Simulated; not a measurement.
A calculation on cubic perovskite CsCaF3 returned lattice constant a 4.546 Å, bulk modulus 50.1 GPa, band gap 9.12 eV.

For reference: bulk modulus 50.9 GPa (measured, room temperature, not corrected to a static lattice; as tabulated in Vaitheeswaran et al. (2016), arXiv:1609.00541).

Task: Which level of theory produced these numbers?
A. B3LYP (VWN-RPA form)
B. PBEsol+SOC
C. PBEsol
D. HSE06

Result: D, HSE06

The others give: PBEsol 4.493 Å, 53.2 GPa, 7.10 eV; B3LYP (VWN-RPA form) 4.579 Å, 48.8 GPa, 9.27 eV; PBEsol+SOC 4.493 Å, 53.2 GPa, 7.05 eV.

Unless a cell is named, each level is at its own relaxed cell (B3LYP (VWN-RPA form) 19.20, HSE06 18.79, PBEsol 18.15, PBEsol+SOC 18.15 Å³/atom).

Levels without +SOC have no spin–orbit coupling; where heavier elements are present it shifts gaps, mostly down, and can invert bands. Density-functional gaps are differences of (generalised) Kohn–Sham levels.

Caveats: the relaxation could not lower the start's symmetry, so the cell can be a saddle point above a distorted one (PBEsol, B3LYP (VWN-RPA form), PBEsol+SOC, HSE06). The program's density-functional and Hartree–Fock values are scalar-relativistic unless marked +SOC, with PAW data made under PBE.
